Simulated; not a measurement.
Consider the following.

End structure of a slab of composition GeH (8 atoms a cell, 9.9 Å from the lowest to the highest atom), a constructed model, named by its composition alone, at the in-plane lattice given:

```
CELL_PARAMETERS angstrom
      4.06000     0.00000     0.00000
      2.03000     3.51606     0.00000
      0.00000     0.00000    27.00000
ATOMIC_POSITIONS crystal
  Ge 0.00000 0.00000 0.35467
  Ge 0.33333 0.33333 0.38197
  H  0.00000 0.00000 0.29718
  H  0.33333 0.33333 0.43947
  Ge 0.00000 0.00000 0.57729
  Ge 0.33333 0.33333 0.60459
  H  0.00000 0.00000 0.51978
  H  0.33333 0.33333 0.66208
```

Set-up: 8 atoms; mesh 6x6x1; 0.025 eV smearing; dipole correction on; single point; on the structure that PBE left under its start's symmetry; no spin, no spin-orbit, no U.

**Question.** Estimate the highest filled level below the top vacuum level that the program with HSE06, at the PBE geometry returns for this input.

**Answer.** 5.30 eV

**Question.** Predict the gap of the slab on its k-mesh from HSE06, at the PBE geometry.

**Answer.** 1.72 eV
